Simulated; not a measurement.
## AlN with two functionals, isotropic strain −1.26 %

Start from AlN in the zinc blende structure (space group F-43m, No. 216; a = 4.403 Å).

(Cell as relaxed with PBE.)

Levels (PAW): PBE (420 eV, no spin-orbit coupling); PBEsol (420 eV, spin-orbit coupling left out).

Each level relaxes its own structure.

```json
[
 {"base": "volume per atom", "PBE": "10.67 Å³", "PBEsol": "10.49 Å³"},
 {"base": "lattice parameter a", "PBE": "4.403 Å", "PBEsol": "4.378 Å"},
 {"base": "band gap", "PBE": "3.31 eV", "PBEsol": "3.19 eV"}
]
```

One thing is altered: every lattice vector is shortened by 1.26 %, atoms relaxed at fixed cell.

| quantity | PBE | PBEsol |
|---|---|---|
| valley order (the lowest conduction-band minima on the path, energy above the VBM, named in the base's zone) | X along ⟨100⟩ 3.33 eV; Γ 4.31 eV | [?] |
| smallest direct gap | 4.31 eV | [?] |
| mean gap deformation potential ΔEg/Δln V | -0.6 eV | [?] |

**Question.** Predict the PBEsol column.

**Answer.** 
- valley order (the lowest conduction-band minima on the path, energy above the VBM, named in the base's zone), PBEsol: X along ⟨100⟩ 3.21 eV; Γ 4.39 eV
- smallest direct gap, PBEsol: 4.40 eV
- mean gap deformation potential ΔEg/Δln V, PBEsol: -0.5 eV

Both order the valleys alike; PBE's smallest direct gap lies 0.09 eV below PBEsol's. Neither level is exact; PBEsol is the comparison here, not a measurement.

No phonon test of stability was made. This is not the structure that AlN has at room temperature and ambient pressure.
